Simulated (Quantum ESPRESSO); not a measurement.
## Variants of one calculation on LiPb (Pm-3m, 2 atoms in the cell)

```
LiPb
1.0
    3.55792     0.00000     0.00000
    0.00000     3.55792     0.00000
    0.00000     0.00000     3.55792
Pb Li
1 1
Cartesian
  0.00000   0.00000   0.00000
  1.77896   1.77896   1.77896
```

Base run A: LDA (PW92), PseudoDojo standard norm-conserving (LDA) pseudopotentials (Quantum ESPRESSO 7.5), self-consistent single point.

Its settings: ecutwfc = 75 Ry; occupations = smearing; smearing = marzari-vanderbilt; degauss = 0.0147 Ry; potentials = {Pb: Pb.upf, Li: Li.upf}; K_POINTS = automatic 8 8 8 0 0 0; conv_thr = 1e-11 Ry; mixing_beta = 0.5. No run includes spin–orbit coupling, not even run E with its fully relativistic potentials.

The starting cell comes from a database of published, mostly measured structures (it also holds non-ambient and calculated ones), without a prior relaxation at this level. Its lattice was rescaled by a random factor within 2.5 % of one.

ΔF is the free energy per atom less that of run A. A dash stands where there is no value to compare (another energy zero or no entropy term, no result, no spin, no clean gap, or a mesh too coarse for one). Total energies depend on the potentials, the functional and any Hubbard or dispersion term, so they are compared only between runs that share all of them.

```csv
run,change,ΔF (meV/atom),pressure (GPa),k-points,valence electrons
A,base,0.00,-2.71,35,17
B,nosym: default → true,0.00,-2.71,260,17
C,smearing: marzari-vanderbilt → fermi-dirac; degauss: 0.0147 Ry → 0.02205 Ry,-62.9,-2.34,35,17
D,ecutrho: default → 300 Ry,0.00,-2.71,35,17
E,input_dft: default → pz; potentials: PseudoDojo fully relativistic norm-conserving (PBE) [LDA (PZ)],–,-2.99,35,17
F,degauss: 0.0147 Ry → 0.011025 Ry,0.56,-2.72,35,17
G,"3 x 1 x 1 supercell, mesh divided and rounded up; K_POINTS: automatic 8 8 8 0 0 0 → automatic 3 8 8 0 0 0",-4.8,-2.79,30,51
H,K_POINTS: automatic 8 8 8 0 0 0 → automatic 8 8 8 1 1 1,-16.0,-2.94,20,17
I,conv_thr: 1e-11 Ry → 1e-13 Ry,0.00,-2.71,35,17
J,input_dft: default → wc; potentials: PseudoDojo standard norm-conserving (PBE) [Wu-Cohen GGA],–,-1.05,35,17
K,mixing_beta: 0.5 → 0.3,0.00,-2.71,35,17
```

Run G against A: The free energy drops by 4.8 meV/atom and the pressure moves little (-2.71 to -2.79 GPa). The crystal is the same, so this is an effect of the k-mesh, not of the supercell: 3 points along the tripled axis match 9 in the small cell, where run A has 8.

Run J against A: The pressure goes from -2.71 to -1.05 GPa.

Run F against A: The free energy hardly moves (within 1 meV/atom) and the pressure hardly changes (-2.71 to -2.72 GPa).
